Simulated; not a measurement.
Start of a relaxation of Al-slab on WC-type WC(0001), W-ended-slab (a run towards one local minimum of the spacing) (facing atoms over hollows or bridges; layers strained to one cell):

```
CELL_PARAMETERS angstrom
      2.86725     0.00000     0.00000
     -1.43363     2.48311     0.00000
      0.00000     0.00000    35.73300
ATOMIC_POSITIONS crystal
  W  0.33333 0.66667 0.25187
  C  0.66667 0.33333 0.29161
  W  0.33333 0.66667 0.33135
  C  0.66667 0.33333 0.37109
  W  0.33333 0.66667 0.41082
  C  0.66667 0.33333 0.45056
  W  0.33333 0.66667 0.49030
  Al 0.66667 0.33333 0.55327
  Al 0.00000 0.00000 0.61822
  Al 0.33333 0.66667 0.68318
  Al 0.66667 0.33333 0.74813
```

Calculation: PBE+D3(BJ) (plane waves to 420 eV, PAW). Scalar-relativistic, without spin–orbit coupling. Its k-point mesh 18×18×1, Fermi–Dirac width 0.05 eV. A dipole correction is on.

Held fixed: the whole cell; x and y of atoms 10, 11 are held; free forces relaxed under 0.012 eV/Å.

Q: What does it relax into, and how much energy is released?

A: The energy falls by 0.044 eV, and the end has space group P3m1, which the start had and the run cannot lower; the largest move of an atom within the cell is 0.112 Å (Al11).

```
CELL_PARAMETERS angstrom
      2.86725     0.00000     0.00000
     -1.43363     2.48311     0.00000
      0.00000     0.00000    35.73300
ATOMIC_POSITIONS crystal
  W  0.33333 0.66667 0.25339
  C  0.66667 0.33333 0.29174
  W  0.33333 0.66667 0.33203
  C  0.66667 0.33333 0.37202
  W  0.33333 0.66667 0.41175
  C  0.66667 0.33333 0.45224
  W  0.33333 0.66667 0.49105
  Al 0.66667 0.33333 0.55333
  Al 0.00000 0.00000 0.61749
  Al 0.33333 0.66667 0.68035
  Al 0.66667 0.33333 0.74499
```
